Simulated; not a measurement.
# SnSe under a change: biaxial strain +2.13 %, plane normal [110], relaxed out of plane

Base system: SnSe in the rock salt structure (space group Fm-3m, No. 225; a = 6.061 Å; a model cell). Axes: x, y, z lie along the cube axes.

Now apply this change: tensile biaxial strain of 2.13 % in the plane normal to [110], as in epitaxy on a mismatched substrate; the out-of-plane cell vector and the atoms relax.

The values are results of PBE, PAW, 420 eV (no spin-orbit coupling), not measurements. Γ-centred 9×9×9 mesh, Fermi–Dirac width 0.05 eV.

The volume per atom rises by 0.78 Å³ (27.83 Å³ → 28.61 Å³) and the shortest interatomic distance rises by 0.011 Å (3.030 Å → 3.041 Å). The energy goes up by 7.1 meV/atom and the pressure (mean of the normal stresses, compression positive) goes from zero to -1.2 GPa. The band gap stays zero and the out-of-plane strain amounts to -1.44 % (rough). The mean in-plane stress (compression positive) is -1.9 GPa (rough).

A biaxial case was relaxed in a doubled cell and then solved in the primitive one. A case with no gap was solved on a k-mesh chosen for an insulator, which is coarse for it. Without a gap, meshes like the base's 9×9×9 leave anisotropic stresses uncertain by several tenths of a GPa, and small strain energies with them. Whether these cells are dynamically stable was not tested. The base started in P3_121 and relaxed to Fm-3m at this level. All final runs are without spin polarisation. Gaps under 0.05 eV, about the width of the smearing, are given as zero. A zero or small gap of SnSe can be the functional's error rather than a property of the material.
